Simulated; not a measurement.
# Point defect Se vacancy (broken-bond start) in zinc-blende CdSe

Calculation: PBE, PAW (plane waves to 420 eV). Cell and caveats: 64-site cell; 2×2×2 shifted k-points; start: the Se site; a neighbour pushed 0.95 Å away from the vacancy; host gap 0.49 eV; charged states image-corrected; finite-size errors of tenths of an eV; relaxed from one start, so a lower configuration may exist.

Neighbours after relaxation (charge +1, not settled; see below), in Å: of the emptied site: Cd 3.32, Cd 3.32, Cd 3.32, Cd 3.34.

No formation energy is given: the only charge state obtained, +1, is not settled in this cell.

```csv
charge,moment (μB),largest move off a lattice site (Å),image correction with alignment (eV)
+1†,quenched,0.66,0.00
```

† Not settled in this cell, so no level is given: charge +1: a level filled in part, carriers not clearly localised.

Starting moments that weren't kept: charge +1 began with 1 μB and ended with 0.0.

No usable result was obtained for charge +2, 0.
